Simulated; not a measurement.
System: WTeSe (P-6m2, No. 187, 12 atoms in the cell; start mp-1028456). Method: PBEsol+SOC (plane waves, PAW).

Settings: plane-wave cutoff 520 eV, 12×12×1 k mesh (along the axes of the cell as run), Fermi–Dirac smearing 0.01 eV, PAW data made under PBE.

Cell (relaxed with PBE-D3(BJ)):

```
WSeTe
1.0
    3.38454     0.00000     0.00000
   -1.69227     2.93110     0.00000
    0.00000     0.00000    26.56560
Te W Se
4 4 4
Direct
  0.33333   0.66667   0.32128
  0.33333   0.66667   0.82125
  0.33333   0.66667   0.18021
  0.33333   0.66667   0.68020
  0.33333   0.66667   0.00073
  0.33333   0.66667   0.50073
  0.66667   0.33333   0.25075
  0.66667   0.33333   0.75072
  0.66667   0.33333   0.93875
  0.66667   0.33333   0.43874
  0.66667   0.33333   0.06272
  0.66667   0.33333   0.56273
```

Question: Predict the band gap and Γ–Γ gap.

Answer: 
- band gap = 0.50 eV (direct)
- Γ–Γ gap = 1.97 eV

Note: cell and atoms aren't relaxed at this level (pressure -0.8 GPa); PBEsol has no dispersion term, but the layer spacing is held at its PBE-D3(BJ) value.

Static lattice: no zero-point or thermal effects.

Cost on a shared machine: around 19 core-minutes (rough).

A start named mp-… is a Materials Project structure, which need not be a measured phase.

The program is a first-principles code.
